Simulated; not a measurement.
Structures of equal composition on the (0001) surface of 4H silicon carbide (Si plane on top): (√3x√3)R30° B adatom at H3; (√3x√3)R30° B adatom at T4. The slabs share one bottom face, and each structure is named by its start. These are constructed structures in small cells; real faces may alloy, dewet or reconstruct in larger ones, and not all known structures of the face are among them. Slabs of about 10 Å with all that they carry, Fermi-Dirac smearing of 0.025 eV. Bottom of the slabs: H caps. Relaxed from the named starts with such symmetry as they have, on meshes of like density; energies extrapolated to zero smearing; no spin-orbit coupling, no U. Spin-polarised runs, if any, are marked in brackets, and their order is one that fits the cell; the others ran without spin. Where a second, spin-polarised start was run, the lower counts.

Host crystal: 4H silicon carbide, with a band gap (PBE, scalar-relativistic without spin-orbit coupling).

Computed with PBE (plane waves to 420 eV, PAW).

### Question
Put the candidates in order of energy per 1x1 cell, lowest first, for PBE.

### Answer
(√3x√3)R30° B adatom at T4 (0.000 eV, gap 2.42 eV on the mesh), (√3x√3)R30° B adatom at H3 (0.557 eV, gap 1.21 eV on the mesh)
